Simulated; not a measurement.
Consider SnS₂ (space group P6_3mc, No. 186; a = 3.668 Å, c = 11.650 Å; a cell from a computed database, its experimental status unchecked; layered, stacked along the Cartesian z axis). Axes: x lies along a and z along c of the hexagonal cell.

Level of theory: PBE-D3(BJ), PAW, 420 eV (no SOC), earlier PAW set.

Before the change:

The shortest interatomic distance comes out as 258.2 pm.

The change: compressive biaxial strain of 4.23 % in the plane normal to [001], as in epitaxy on a mismatched substrate; the out-of-plane cell vector and the atoms relax.

Task: What happens to the shortest interatomic distance?

Result: The shortest interatomic distance decreases by 4.0 pm (258.2 pm → 254.2 pm).

Stability against distortions was not tested.
